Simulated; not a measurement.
BN (Fmm2, No. 42, 2 atoms in the cell; start mp-685145; a measured phase of this formula has another space group), treated with PBE0 (plane waves, PAW).

Run with plane-wave cutoff 460 eV, 12×12×12 k mesh, Fermi–Dirac smearing 0.01 eV, scalar-relativistic PAW data made under PBE.

Cell (relaxed with PBE-D3(BJ)):

```xyz
2
Lattice="0.0000 3.3369 2.1689 1.2539 0.0000 2.1689 1.2539 3.3369 0.0000" Properties=species:S:1:pos:R:3 pbc="T T T"
B      1.2539     3.3369     0.0005
N      1.2539     3.3369     2.8915
```

Problem. What does this level give for the band gap, smallest direct gap on the k points sampled and direct gap at Γ?

Solution. 
* **band gap**: 5.48 eV (indirect)
* **smallest direct gap on the k points sampled**: 6.66 eV
* **direct gap at Γ**: 8.67 eV

Note: cell and atoms aren't relaxed at this level (pressure -2.4 GPa); the cell has widely spaced layers, whose spacing comes from PBE-D3(BJ), with a dispersion term that the PBE0 run lacks.

Computed values are for the static lattice.

Computing time: about 7 core-minutes (a rough figure).

A start named mp-… is a Materials Project structure, which need not be a measured phase.
